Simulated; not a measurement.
Surface dipole of Cl on the unreconstructed (0001) surface of hcp Ru against coverage, at the site 'hollow Ru-Ru-Ru', the lowest in the largest cell among the sites where it stayed whole and in place in three cells or more (slabs this thin don't tell apart sites within some 0.05 eV). Each cell holds one Cl; the change of the work function counts from the clean slab in the same cell, the adsorption energy from ½ Cl2(g) (no zero-point or thermal terms).

Level of theory: PBE (plane waves to 420 eV, PAW).

Slabs of 4 planes (6.3 Å), the lower half held, dipole-corrected, Fermi-Dirac smearing 0.1 eV, no spin-orbit coupling.

| area an adsorbate A (Å²) | k-mesh | Δφ (eV) | E_ads (eV) | height (Å) | moment of the cell (μB) |
|---|---|---|---|---|---|
| 57.7 | 4x4 | -0.08 | -2.36 | 1.94 | no spin |
| 25.7 | 6x6 | -0.18 | -2.32 | 1.96 | no spin |
| 12.8 | 6x12 | -0.02 | -1.58 | 1.96 | no spin |
| 6.4 | 12x12 | -0.20 | -0.27 | 1.99 | no spin |

Question: Work out the dipole that each adsorbate adds along the outward normal, from the Helmholtz relation, and say how it changes with coverage.

Answer: A sheet of dipoles p at n = 1/A per area shifts the vacuum level, Δφ = −e n p/ε₀, so p = −ε₀ A Δφ/e with ε₀ = 0.005526 e/(V·Å) and 1 e·Å = 4.803 D. A = 57.7 Å²: p = 0.026 e·Å = 0.12 D. A = 25.7 Å²: p = 0.026 e·Å = 0.12 D. A = 12.8 Å²: p = 0.001 e·Å = 0.01 D. A = 6.4 Å²: p = 0.007 e·Å = 0.03 D. The dipole points out of the surface at the lowest coverage (positive end outward, lowering the work function) and is as large at A = 25.7 Å². It all but vanishes at 12.8 Å², where the Cl atoms stand in close-packed rows, and is back at 28 % of its first size in the densest layer, so the change with coverage is not steady.

Topping's model of dipoles that weaken each other is not fitted: it wants three cells n × n with a clear dipole that keeps its sign and shrinks with coverage.

Binding. From the thinnest to the densest layer E_ads moves by 2.09 eV: binding is weaker in the densest layer. The k-meshes are equally dense in all the cells, but the slabs are thin, which leaves some hundredths of an eV open.
